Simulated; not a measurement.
Surface energy of the (0001) surface of hexagonal WC in its 1x1 cell (cut with top plane W, bottom plane C), outermost plane spacing 1.42 Å in the ideal cut, worked from total energies, which count from the potentials' own zero.

The numbers are results of PBE (plane waves to 420 eV, PAW), not measurements.

Set-up: 16 atoms, C8W8, 21.4 Å thick at the start; mesh 15x15x1; 0.1 eV smearing; dipole correction on; all atoms relaxed; symmetry of the start imposed; no spin, no spin-orbit, no U.

| quantity | value |
|---|---|
| slab, C8W8 | -85084.1448 eV |
| bulk cell, CW, on the slab's in-plane mesh | -10636.0595 eV |
| area of one face | 7.394 Å² |

Q: What surface energy follows, as the mean over the slab's two faces?

A: the slab holds N = 8 bulk cells, so E(slab) − N·E(bulk) = 4.331 eV. Divided by 2A = 14.79 Å² this is 292.8 meV/Å², and with 1 eV/Å² = 16.02 J/m², γ = 4.69 J/m².
